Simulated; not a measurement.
BeSe under a change: biaxial strain −0.42 %, plane normal [111], relaxed out of plane

Base system: BeSe in the zinc blende structure (space group F-43m, No. 216; a = 5.1289 Å). Axes: x, y, z lie along the cube axes.

Modification: biaxial strain −0.42 %, plane normal [111], relaxed out of plane (Cartesian); in-plane vectors clamped, the third vector and the atoms free.

Calculations: PBEsol (plane waves to 420 eV, PAW, scalar-relativistic without spin-orbit coupling). Settings: 11×11×11 k-points, 0.05 eV Fermi–Dirac smearing.

```json
[
 {"quantity": "volume per atom", "base": "16.86 Å³", "changed": "16.75 Å³", "shift": "-0.11 Å³"},
 {"quantity": "space group", "base": "F-43m (No. 216)", "changed": "R3m (No. 160)", "shift": "–"},
 {"quantity": "shortest interatomic distance", "base": "2.221 Å", "changed": "2.214 Å", "shift": "-0.0064 Å"},
 {"quantity": "energy relative to the base (free energy F)", "base": "0 meV/atom", "changed": "+0.4 meV/atom", "shift": "+0.4 meV/atom"},
 {"quantity": "pressure (mean of the normal stresses, compression positive)", "base": "0.00 GPa", "changed": "0.54 GPa", "shift": "+0.54 GPa"},
 {"quantity": "band gap", "base": "2.47 eV", "changed": "2.43 eV", "shift": "-0.032 eV"},
 {"quantity": "gap character", "base": "indirect, Γ → X", "changed": "indirect, Γ → F", "shift": "–"},
 {"quantity": "smallest direct gap", "base": "4.28 eV", "changed": "4.31 eV", "shift": "+0.03 eV"},
 {"quantity": "electron mass", "base": "0.84 mₑ along k, 0.26 mₑ across (at X)", "changed": "0.84 mₑ along k, 0.26 mₑ across (at F)", "shift": "–"},
 {"quantity": "valence-band top at Γ (three highest levels, from the VBM)", "base": "0.00, 0.00, 0.00 eV", "changed": "0.00, 0.00, -0.05 eV", "shift": "–"},
 {"quantity": "out-of-plane strain", "base": "–", "changed": "+0.17 %", "shift": "–"},
 {"quantity": "mean in-plane stress (compression positive)", "base": "–", "changed": "+0.8 GPa", "shift": "–"}
]
```

Final structure (turned so that z lies along the plane normal):

```xyz
2
Lattice="3.6115 0.0000 0.0000 1.8057 3.1276 0.0000 1.8057 -1.0425 2.9663" Properties=species:S:1:pos:R:3 pbc="T T T"
Be     0.0000     0.0000     0.0021
Se     3.6115     0.0000     2.2226
```

Effective masses come from finite differences of ±0.01 Å⁻¹. Along k means along the line from Γ to the band edge. Stability against distortions was not tested. k-point labels follow each cell's own Brillouin zone.

The program is a first-principles code.
